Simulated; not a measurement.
Cost and result by functional for the surface energy of the (100) surface of rock-salt CdO in its 1x1 cell (cut with top plane Cd + O, bottom plane Cd + O), outermost plane spacing 2.38 Å in the ideal cut, in the program (plane waves, PAW). Single points on the PBE structure, on one kind of machine; costs are rough ratios of the slab run's core time (references not counted) to the cheapest single point. r2SCAN's cost holds its higher cutoff (500 against 420 eV). Differences are taken against r2SCAN for comparison alone: no measured value is at hand, so the table doesn't rank accuracy.

Set-up: 12 atoms, Cd6O6, 11.9 Å thick at the start; mesh 8x8x1; 0.025 eV smearing; dipole correction on; all atoms relaxed; held to the start's symmetry, so lower structures may exist; no spin (none is expected on this stoichiometric face of closed-shell Cd²⁺ and O²⁻), no spin-orbit, no U. The slab shows no gap on its mesh under PBE, though CdO is a semiconductor; r2SCAN opens a gap of 0.17 eV on the same mesh. The other notes are the PBE run's.

| functional | relative cost | surface energy (J/m²) | less r2SCAN (J/m²) |
|---|---|---|---|
| RPBE | 1 | 0.36 | -0.47 |
| PBEsol | 1 | 0.75 | -0.07 |
| LDA | 1 | 0.93 | 0.10 |
| r2SCAN | 2 | 0.82 | 0.00 |
| PBE (the relaxed run's value) | – | 0.55 | -0.27 |

The values span 0.57 J/m², while the single points' costs differ by a factor of roughly 2. Differences are of unrounded values.

The program is an electronic-structure code.
